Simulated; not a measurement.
Start of a relaxation of fcc Rh (0 0 1) on silicon (0 0 1) (film strained to the substrate, started from cuts of the bulks and a machine-learned relaxation; slabs Si12 and Rh12, which can lie off the formulas), prepared with a machine-learned potential:

```yaml
crystal:
  lattice:
    - [3.86787, 0.00000, 0.06525]
    - [0.00000, 3.86787, 0.07190]
    - [-0.46100, -1.05959, 27.10577]
  atoms:
    - { symbol: Si, position: [0.05749, 0.09526, 0.06865] }
    - { symbol: Si, position: [0.55686, 0.27649, 0.02584] }
    - { symbol: Si, position: [0.56122, 0.62165, 0.16903] }
    - { symbol: Si, position: [0.06131, 0.60856, 0.11820] }
    - { symbol: Si, position: [0.05755, 0.13693, 0.27002] }
    - { symbol: Si, position: [0.55920, 0.12967, 0.21950] }
    - { symbol: Si, position: [0.55455, 0.65202, 0.37093] }
    - { symbol: Si, position: [0.05568, 0.64414, 0.32048] }
    - { symbol: Si, position: [0.05267, 0.16924, 0.47161] }
    - { symbol: Si, position: [0.55323, 0.16013, 0.42130] }
    - { symbol: Si, position: [0.55065, 0.68682, 0.57080] }
    - { symbol: Si, position: [0.05110, 0.67666, 0.52037] }
    - { symbol: Rh, position: [0.04946, 0.20157, 0.69185] }
    - { symbol: Rh, position: [0.54948, 0.70220, 0.69454] }
    - { symbol: Rh, position: [0.54962, 0.19358, 0.62184] }
    - { symbol: Rh, position: [0.05026, 0.69242, 0.61891] }
    - { symbol: Rh, position: [0.04939, 0.21895, 0.83323] }
    - { symbol: Rh, position: [0.54961, 0.72066, 0.83357] }
    - { symbol: Rh, position: [0.54908, 0.21000, 0.76310] }
    - { symbol: Rh, position: [0.04910, 0.70942, 0.76340] }
    - { symbol: Rh, position: [0.05549, 0.24223, 0.97671] }
    - { symbol: Rh, position: [0.55487, 0.75235, 0.97648] }
    - { symbol: Rh, position: [0.55192, 0.23535, 0.90207] }
    - { symbol: Rh, position: [0.05201, 0.73338, 0.90482] }
```

Calculation: PBE (plane waves to 420 eV, PAW). Scalar-relativistic, without spin–orbit coupling; the runs are not spin-polarised. Its k-point mesh 8×8×1, Fermi–Dirac width 0.05 eV.

Held fixed: cell quantities a, b, gamma; free forces relaxed under 0.04 eV/Å.

Question: What does it relax into, and how much energy is released?

Answer: The energy falls by 0.189 eV, and the end has space group Pm.

```yaml
crystal:
  lattice:
    - [3.86787, -0.00001, 0.06552]
    - [-0.00062, 3.86702, 0.10842]
    - [-0.46092, -0.80538, 27.21328]
  atoms:
    - { symbol: Si, position: [0.05330, 0.17902, 0.07205] }
    - { symbol: Si, position: [0.55333, 0.19341, 0.02245] }
    - { symbol: Si, position: [0.55370, 0.68071, 0.17139] }
    - { symbol: Si, position: [0.05370, 0.67918, 0.12116] }
    - { symbol: Si, position: [0.05346, 0.18040, 0.27182] }
    - { symbol: Si, position: [0.55346, 0.18111, 0.22157] }
    - { symbol: Si, position: [0.55343, 0.68157, 0.37226] }
    - { symbol: Si, position: [0.05343, 0.68094, 0.32200] }
    - { symbol: Si, position: [0.05358, 0.18287, 0.47273] }
    - { symbol: Si, position: [0.55358, 0.18231, 0.42247] }
    - { symbol: Si, position: [0.55337, 0.68768, 0.57150] }
    - { symbol: Si, position: [0.05341, 0.68368, 0.52188] }
    - { symbol: Rh, position: [0.05333, 0.18878, 0.69158] }
    - { symbol: Rh, position: [0.55332, 0.68850, 0.69383] }
    - { symbol: Rh, position: [0.55333, 0.18808, 0.62365] }
    - { symbol: Rh, position: [0.05337, 0.68776, 0.61897] }
    - { symbol: Rh, position: [0.05337, 0.19050, 0.83234] }
    - { symbol: Rh, position: [0.55334, 0.69129, 0.83202] }
    - { symbol: Rh, position: [0.55332, 0.18980, 0.76200] }
    - { symbol: Rh, position: [0.05332, 0.68957, 0.76165] }
    - { symbol: Rh, position: [0.05341, 0.19004, 0.97506] }
    - { symbol: Rh, position: [0.55325, 0.69103, 0.97027] }
    - { symbol: Rh, position: [0.55335, 0.19078, 0.90021] }
    - { symbol: Rh, position: [0.05335, 0.69071, 0.90239] }
```
